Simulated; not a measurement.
# Effective masses and thermopower of CdTe under load (space group F-43m)

Consider the following.

```yaml
crystal:
  lattice:
    - [0.00000, 3.17277, 3.17277]
    - [3.17277, 0.00000, 3.17277]
    - [3.17277, 3.17277, 0.00000]
  atoms:
    - { symbol: Cd, position: [0.00000, 0.00000, 0.00000] }
    - { symbol: Te, position: [0.25000, 0.25000, 0.25000] }
```

Method: r2SCAN with spin-orbit coupling, rigid bands (plane waves, PAW). Condition of this run: hydrostatic pressure 5 GPa (the target of the relaxation). Cell: cell and atoms relaxed with r2SCAN, then loaded as said. The zinc-blende structure was kept under load; real CdTe has already turned to the rocksalt structure at this pressure, so these values are for a hypothetical compressed zinc-blende phase.

```
Property                                                                                                                                                      Result
---------------------------------------------------------------------------------------------------------------------------------------  ---------------------------
band gap                                                                                                                                                     1.22 eV
electron conductivity mass (300 K, dilute)                                                                                                                  0.109 mₑ
hole conductivity mass (300 K, dilute)                                                                                                                       0.48 mₑ
effective density of states N_c (300 K)                                                                                                                  8.3e17 cm⁻³
effective density of states N_v (300 K)                                                                                                                  1.7e19 cm⁻³
density-of-states mass, electrons                                                                                                                           0.103 mₑ
density-of-states mass, holes                                                                                                                                0.76 mₑ
Seebeck coefficient, n-type 1e19 cm⁻³, 300 K                                                                                                                -69 μV/K
Seebeck coefficient, p-type 1e19 cm⁻³, 300 K                                                                                                                261 μV/K
best p-type power factor at 300 K for τ = 10 fs (best axis; densities from 1e16 to 1e21 cm⁻³ tried, whether or not they can be reached)  5.4 μW/(cm·K²) at 1e20 cm⁻³
```

Rigid bands; masses and Seebeck coefficients take one relaxation time τ for all states and one kind of carrier; polarons and phonon drag are left out.
